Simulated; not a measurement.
Starting structure for NH3 on the 1x1 (110) surface of rutile TiO2 (cut with top plane O), one in a 2x1 cell, started at the site 'over O at depth 1.2 Å'.

Host crystal: rutile TiO2, with a band gap (PBE, scalar-relativistic without spin-orbit coupling).

```xyz
52
Lattice="5.9276 0.0000 0.0000 0.0000 6.5669 0.0000 0.0000 0.0000 31.5000" Properties=species:S:1:pos:R:3 pbc="T T T"
O      0.0000     0.0000     9.4086
O      2.9638     0.0000     9.4086
O      1.4819     4.5210    10.6043
O      4.4457     4.5210    10.6043
O      1.4819     2.0459    10.6043
O      4.4457     2.0459    10.6043
Ti     0.0000     3.2834    10.9718
Ti     2.9638     3.2834    10.9718
Ti     1.4819     0.0000    10.4724
Ti     4.4457     0.0000    10.4724
O      0.0000     0.0000    11.9874
O      2.9638     0.0000    11.9874
O      0.0000     3.2834    12.7686
O      2.9638     3.2834    12.7686
O      1.4819     1.2866    14.0409
O      4.4457     1.2866    14.0409
O      1.4819     5.2803    14.0409
O      4.4457     5.2803    14.0409
Ti     0.0000     0.0000    13.8008
Ti     2.9638     0.0000    13.8008
Ti     1.4819     3.2834    14.2264
Ti     4.4457     3.2834    14.2264
O      0.0000     3.2834    15.3565
O      2.9638     3.2834    15.3565
O      0.0000     0.0000    16.1435
O      2.9638     0.0000    16.1435
O      1.4819     4.5700    17.4591
O      4.4457     4.5700    17.4591
O      1.4819     1.9969    17.4591
O      4.4457     1.9969    17.4591
Ti     0.0000     3.2834    17.6992
Ti     2.9638     3.2834    17.6992
Ti     1.4819     0.0000    17.2736
Ti     4.4457     0.0000    17.2736
O      0.0000     0.0000    18.7314
O      2.9638     0.0000    18.7314
O      0.0000     3.2834    19.5126
O      2.9638     3.2834    19.5126
O      1.4819     1.2376    20.8957
O      4.4457     1.2376    20.8957
O      1.4819     5.3293    20.8957
O      4.4457     5.3293    20.8957
Ti     0.0000     0.0000    20.5282
Ti     2.9638     0.0000    20.5282
Ti     1.4819     3.2834    21.0276
Ti     4.4457     3.2834    21.0276
O      0.0000     3.2834    22.0913
O      2.9638     3.2834    22.0913
N      1.4819     1.2376    23.0514
H      2.4219     1.2376    23.4313
H      1.0119     2.0516    23.4313
H      1.0119     0.4235    23.4313
```

Calculation: PBE (plane waves to 420 eV, PAW).

Slab: 52 atoms, 12.7 Å thick at the start under the adsorbate; k 4x3x1, smearing 0.01 eV, dipole-corrected; 24 atoms held, the rest relaxed; no symmetry held; no spin, no spin-orbit, no U, no dispersion correction. Held atoms (counted from 1): 1, 2, 3, 4, 5, 6, 7, 8, 9, 10, 11, 12, 13, 14, 15, 16, 17, 18, 19, 20, 21, 22, 23, 24.

Q: Which atoms move most when this structure relaxes, how far, and what energy is gained?

A: the energy falls by 2.04 eV. At the end it is bonded to Ti. In PBE it is, or lies within 0.03 eV of, the lowest of the starts that converged. Moves over a fifth of the largest (Å, atoms counted from 1):

```csv
atom,Δx,Δy,Δz
H50,-1.58,-1.49,-0.08
H52,-1.82,-0.70,-0.08
N49,-1.47,-1.07,-0.12
H51,-1.01,-0.88,-0.28
```

Path of the relaxation:

```
step  E − E_final (eV)  largest force component (eV/Å)
----  ----------------  ------------------------------
1                2.044                           3.145
5                0.724                           0.527
8                0.623                           0.139
12               0.496                           0.323
15               0.275                           0.401
19               0.040                           0.299
22               0.006                           0.158
26               0.000                           0.027
```
